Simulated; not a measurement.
# ZnSiP2: response to strain

The reference is ZnSiP2 in the chalcopyrite structure (space group I-42d, No. 122; a = 5.353 Å, c = 10.445 Å). Axes: x, y, z lie along a, b, c of the conventional cell.

Strains are applied to the cell and any free atomic positions relax; under biaxial strain the out-of-plane vector relaxes too.

All numbers come from PBEsol/PAW, no SOC.

Computed cases, in order: biaxial strain −0.90 %, plane normal [001], relaxed out of plane; biaxial strain −0.63 %, plane normal [001], relaxed out of plane; the unstrained base; biaxial strain +0.58 %, plane normal [001], relaxed out of plane; biaxial strain +3.72 %, plane normal [001], relaxed out of plane.

**Question.** Between which two neighbouring cases does the gap turn between direct and indirect?

**Answer.** Between biaxial strain −0.90 %, plane normal [001], relaxed out of plane (1.24 eV, indirect, Γ → M–S (33 % along)) and biaxial strain −0.63 %, plane normal [001], relaxed out of plane (1.24 eV, direct at Γ). The whole series: biaxial strain −0.90 %, plane normal [001], relaxed out of plane: 1.24 eV, indirect, Γ → M–S (33 % along); biaxial strain −0.63 %, plane normal [001], relaxed out of plane: 1.24 eV, direct at Γ; the unstrained base: 1.16 eV, direct at Γ; biaxial strain +0.58 %, plane normal [001], relaxed out of plane: 1.09 eV, direct at Γ; biaxial strain +3.72 %, plane normal [001], relaxed out of plane: 0.79 eV, direct at Γ.

Stability against distortions was not tested.
